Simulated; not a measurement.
A 33-atom cell of S interstitial in fcc Cu, charge 0, off equilibrium (a step of a relaxation). Calculation: PBE, PAW (plane waves to 420 eV). 6×6×6 shifted k-points, no spin polarisation. The relaxation began from host sites. No random moves were made, so the site's symmetry is held. Other starts of this defect can end lower.

```
33
Lattice="7.260 0.000 0.000 0.000 7.260 0.000 0.000 0.000 7.260" Properties=species:S:1:pos:R:3 pbc="T T T"
Cu    -0.016    -0.016    -0.016
Cu    -0.255     1.815     1.815
Cu     1.815    -0.255     1.815
Cu     1.815     1.815    -0.255
Cu    -0.016    -0.016     3.646
Cu    -0.069     1.815     5.445
Cu     1.815    -0.069     5.445
Cu     1.815     1.815     3.885
Cu    -0.016     3.646    -0.016
Cu    -0.069     5.445     1.815
Cu     1.815     3.885     1.815
Cu     1.815     5.445    -0.069
Cu    -0.016     3.646     3.646
Cu    -0.025     5.445     5.445
Cu     1.815     3.699     5.445
Cu     1.815     5.445     3.699
Cu     3.646    -0.016    -0.016
Cu     3.885     1.815     1.815
Cu     5.445    -0.069     1.815
Cu     5.445     1.815    -0.069
Cu     3.646    -0.016     3.646
Cu     3.699     1.815     5.445
Cu     5.445    -0.025     5.445
Cu     5.445     1.815     3.699
Cu     3.646     3.646    -0.016
Cu     3.699     5.445     1.815
Cu     5.445     3.699     1.815
Cu     5.445     5.445    -0.025
Cu     3.646     3.646     3.646
Cu     3.655     5.445     5.445
Cu     5.445     3.655     5.445
Cu     5.445     5.445     3.655
S      1.815     1.815     1.815
```

Q: Which atoms (counted from 1) feel the largest forces, and how much energy is released by the end of this relaxation?

A: 
| atom | Fx | Fy | Fz | size (eV/Å) |
|---|---|---|---|---|
| Cu2 | -1.17 | 0.00 | 0.00 | 1.17 |
| Cu3 | 0.00 | -1.17 | 0.00 | 1.17 |
| Cu4 | 0.00 | 0.00 | -1.17 | 1.17 |
| Cu8 | 0.00 | 0.00 | 1.17 | 1.17 |
| Cu11 | 0.00 | 1.17 | 0.00 | 1.17 |
| Cu18 | 1.17 | 0.00 | 0.00 | 1.17 |
Relaxation lowers the energy by 0.27 eV.
